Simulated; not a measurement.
# Ge2Sb2Te5, response to strain

The parent structure is Ge2Sb2Te5 (space group P-3m1, No. 164) in the Petrov stacking, with Ge layers next to the van der Waals gap. The Kooi–De Hosson stacking, with Sb there, is usually found lower in energy by DFT.

```yaml
crystal:
  lattice:
    - [4.23277, 0.00000, 0.00000]
    - [-2.11638, 3.66568, 0.00000]
    - [0.00000, 0.00000, 17.44148]
  atoms:
    - { symbol: Te, position: [0.00000, 0.00000, 0.00000] }
    - { symbol: Sb, position: [0.66667, 0.33333, 0.11340] }
    - { symbol: Sb, position: [0.33333, 0.66667, 0.88660] }
    - { symbol: Te, position: [0.33333, 0.66667, 0.21240] }
    - { symbol: Te, position: [0.66667, 0.33333, 0.78760] }
    - { symbol: Ge, position: [0.00000, 0.00000, 0.34089] }
    - { symbol: Ge, position: [0.00000, 0.00000, 0.65911] }
    - { symbol: Te, position: [0.66667, 0.33333, 0.42292] }
    - { symbol: Te, position: [0.33333, 0.66667, 0.57708] }
```

Cartesian axes are those of the cell as printed.

Strains are applied to the cell and any free atomic positions relax; under biaxial strain the out-of-plane vector relaxes too.

Levels (PAW): PBE-D3(BJ) (420 eV, without spin-orbit coupling); r2SCAN+rVV10 (500 eV, scalar-relativistic without spin-orbit coupling).

The base cell above is that of PBE-D3(BJ); each level relaxes its own structures.

Notes on the quantities. pressure: mean of the normal stresses, compression positive.

| case | pressure, PBE-D3(BJ) | pressure, r2SCAN+rVV10 |
|---|---|---|
| biaxial strain −0.62 %, plane normal [001], relaxed out of plane | 0.3 GPa | 0.3 GPa |
| biaxial strain +1.45 %, plane normal [001], relaxed out of plane | -0.7 GPa | -0.7 GPa |
| biaxial strain +3.12 %, plane normal [001], relaxed out of plane | -1.5 GPa | -1.5 GPa |
| isotropic strain −3.09 % | 3.0 GPa | 4.2 GPa |
| uniaxial strain ε_xx = −2.48 % | 1.4 GPa | 1.1 GPa |
| uniaxial strain ε_zz = +1.22 % | -0.5 GPa | -0.3 GPa |
| uniaxial strain ε_zz = +1.49 % | -0.6 GPa | -0.3 GPa |

The two levels differ by at most about 1.2 GPa. Near ties aside, they put the cases in the same order.

No phonon test of stability was made. The final runs are not spin-polarised. For PBE-D3(BJ), the program warned that a D3 coordination switch lies within reach, so dispersion energies are less smooth here. Its pressure at isotropic strain −3.09 % is lower than its uniaxial rows would add up to. This switch or a rearrangement of the layers may be behind that, so the difference between the levels in that row is no plain measure of their stiffness.
